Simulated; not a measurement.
The starting structures come from a database of crystals and need not be the phases stable at ambient conditions.

 Where the default PAW files enter, the runs use the earlier of the program's two default sets.

By PBEsol, the system below comes out a metal.

Without scattering a metal conducts by its projected Fermi surface.

```
CELL_PARAMETERS angstrom
      4.68290     0.00000     0.00000
     -2.34145     4.05551     0.00000
      2.34145     1.35184     0.98457
ATOMIC_POSITIONS crystal
  Ag 0.00000 0.00000 0.00000
```

Space group of this cell: R-3m. The cell is strained (lengths along the current scaled by 1.03, ions clamped); by PBEsol its mean pressure is -9.1 GPa.

The current flows along the normal of the first two printed cell vectors, the (111) (indices of the unstrained crystal) plane of the conventional cell. No spin-orbit coupling; the value is a mean over 0.1 eV about the Fermi level.

### Question
Estimate the ballistic conductance per area that PBEsol returns for this system.

### Answer
0.88 × 10¹⁵ S/m² for both spins.
